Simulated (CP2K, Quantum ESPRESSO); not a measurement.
A CP2K input for a self-consistent single point of TiS₂ (P-3m1, 3 atoms in the cell) (DFT PBE, GPW, DZVP-MOLOPT-SR-GTH basis, GTH-PBE potentials (GTH_POTENTIALS)):

```
&GLOBAL
  PROJECT tis2
  RUN_TYPE ENERGY_FORCE
  PRINT_LEVEL LOW
&END GLOBAL
&FORCE_EVAL
  METHOD Quickstep
  STRESS_TENSOR ANALYTICAL
  &DFT
    BASIS_SET_FILE_NAME BASIS_MOLOPT
    POTENTIAL_FILE_NAME GTH_POTENTIALS
    &QS
      METHOD GPW
      EPS_DEFAULT 1E-10
    &END QS
    &MGRID
      CUTOFF 600
      REL_CUTOFF 50
      NGRIDS 5
    &END MGRID
    &SCF
      SCF_GUESS ATOMIC
      EPS_SCF 1E-6
      MAX_SCF 100
      ADDED_MOS 5
      &DIAGONALIZATION
        ALGORITHM STANDARD
      &END DIAGONALIZATION
      &MIXING
        METHOD BROYDEN_MIXING
        ALPHA 0.2
        NBUFFER 8
        BETA 1.5
      &END MIXING
      &SMEAR ON
        METHOD FERMI_DIRAC
        ELECTRONIC_TEMPERATURE [K] 1160.45
      &END SMEAR
    &END SCF
    &KPOINTS
      SCHEME MONKHORST-PACK 11 11 6
      GAMMA_CENTERED T
    &END KPOINTS
    &XC
      &XC_FUNCTIONAL PBE
      &END XC_FUNCTIONAL
    &END XC
    &PRINT
      &MO
        EIGENVALUES T
        OCCUPATION_NUMBERS T
        NDIGITS 8
        FILENAME mo
        &EACH
          QS_SCF 0
        &END EACH
        ADD_LAST NUMERIC
      &END MO
      &MULLIKEN OFF
      &END MULLIKEN
    &END PRINT
  &END DFT
  &SUBSYS
    &CELL
      ABC 3.27295900 3.27295920 5.47092800
      ALPHA_BETA_GAMMA 90.00000000 90.00000000 120.00002834
      PERIODIC XYZ
    &END CELL
    &COORD
      SCALED
      Ti       0.00000000     0.00000000     0.00000000
      S        0.33333333     0.66666667     0.25000000
      S        0.66666667     0.33333333     0.75000000
    &END COORD
    &KIND Ti
      BASIS_SET DZVP-MOLOPT-SR-GTH-q12
      POTENTIAL GTH-PBE-q12
    &END KIND
    &KIND S
      BASIS_SET DZVP-MOLOPT-SR-GTH-q6
      POTENTIAL GTH-PBE-q6
    &END KIND
  &END SUBSYS
  &PRINT
    &FORCES ON
    &END FORCES
    &STRESS_TENSOR ON
    &END STRESS_TENSOR
  &END PRINT
&END FORCE_EVAL
```

### Question
Write the same calculation as an input for Quantum ESPRESSO.

### Answer
This is the input that was run; spellings and numerical settings could be chosen otherwise.

```fortran
&control
   calculation = 'scf'
   prefix = 'tis2'
   outdir = './work'
   pseudo_dir = './'
   tprnfor = .true.
   tstress = .true.
/
&system
   ibrav = 4
   A = 3.2729587081
   C = 5.4709280000
   nat = 3
   ntyp = 2
   ecutwfc = 50
   ecutrho = 400
   occupations = 'smearing'
   smearing = 'fd'
   degauss = 0.0073499
/
&electrons
   conv_thr = 1.0d-10
/
ATOMIC_SPECIES
Ti    47.8670  ti_pbe_v1.4.uspp.F.UPF
S     32.0600  s_pbe_v1.4.uspp.F.UPF
ATOMIC_POSITIONS angstrom
Ti    0.0000000000    0.0000000000    0.0000000000
S     0.0000000000    1.8896435912    1.3677320000
S     1.6364793541    0.9448217956    4.1031960000
K_POINTS automatic
11 11 6  0 0 0
```

Basis, cutoffs, solver keys and any potentials are the target program's own. This input uses DFT, PBE, plane waves, SSSP 1.1.2 efficiency (PBE) pseudopotentials.

The starting cell has typed, rounded lattice constants, without a prior relaxation at this level. Its lattice was rescaled by a random factor within 2.5 % of one. For this run, on top of that: lattice scaled by 0.98.
